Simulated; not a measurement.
NaCl under a change: uniaxial strain ε_zz = −3.00 %

The reference is NaCl in the rock salt structure (space group Fm-3m, No. 225; a = 5.696 Å). Axes: x, y, z lie along the cube axes.

Now apply this change: uniaxial strain ε_zz = −3.00 %, all other strain components held at zero, atoms relaxed at fixed cell.

Calculations: unnamed code, PBE, PAW, cutoff 420 eV, without spin-orbit coupling. Settings: 10×10×10 k-points, 0.05 eV Fermi–Dirac smearing.

Volume per atom: 22.40 Å³ (base 23.09 Å³)
Space group: I4/mmm (No. 139) (base Fm-3m (No. 225))
Shortest interatomic distance: 2.762 Å (base 2.848 Å)
Energy relative to the base (free energy F): +3.5 meV/atom
Pressure (mean of the normal stresses, compression positive): 0.84 GPa (base 0.00 GPa)
Band gap: 5.10 eV (base 5.00 eV)
Gap character: direct at Γ (base direct at Γ)
Electron mass: 0.40 mₑ (at Γ) (base 0.40 mₑ (at Γ))
Valence-band top at Γ (three highest levels, from the VBM): 0.00, 0.00, -0.03 eV (base 0.00, 0.00, 0.00 eV)
Stress (xx, yy, zz, yz, xz, xy; compression positive): (0.38, 0.38, 1.75, 0.00, 0.00, 0.00) GPa

Cost of the whole job for the changed cell (relaxation, final SCF and bands): about 12 core-seconds (a rough figure).

Masses are band curvatures over ±0.01 Å⁻¹ around the edge. No phonon test of stability was made. k-point labels follow each cell's own Brillouin zone.
